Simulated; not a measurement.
V2O5, pressure series

The parent structure is V2O5 (space group Pmmn, No. 59; a = 3.537 Å, b = 11.515 Å, c = 4.365 Å).

Cell and atoms are relaxed at each pressure.

Computed with PBEsol, without spin-orbit coupling.

```csv
change,density,band gap,shortest interatomic distance
base,3.40 g/cm³,1.82 eV,1.578 Å
P = −1 GPa,3.07 g/cm³,2.08 eV,1.572 Å
P = 0.3 GPa,3.44 g/cm³,1.77 eV,1.579 Å
P = 0.7 GPa,?,1.71 eV,1.580 Å
P = 1.5 GPa,?,1.61 eV,1.583 Å
P = 3 GPa,?,1.47 eV,1.586 Å
P = 5 GPa,3.74 g/cm³,1.36 eV,1.589 Å
P = 7.5 GPa,3.82 g/cm³,1.26 eV,?
P = 10 GPa,3.89 g/cm³,1.19 eV,1.591 Å
```

Complete the table.


- P = 0.7 GPa, density: 3.48 g/cm³
- P = 1.5 GPa, density: 3.55 g/cm³
- P = 3 GPa, density: 3.65 g/cm³
- P = 7.5 GPa, shortest interatomic distance: 1.591 Å

Relaxations can't break the symmetry they start with, and stability was not tested. Starting moments died away for the base; a magnetic solution may still exist. No Hubbard U is applied, and the spin state is the run's own (V2O5 without spin polarisation).
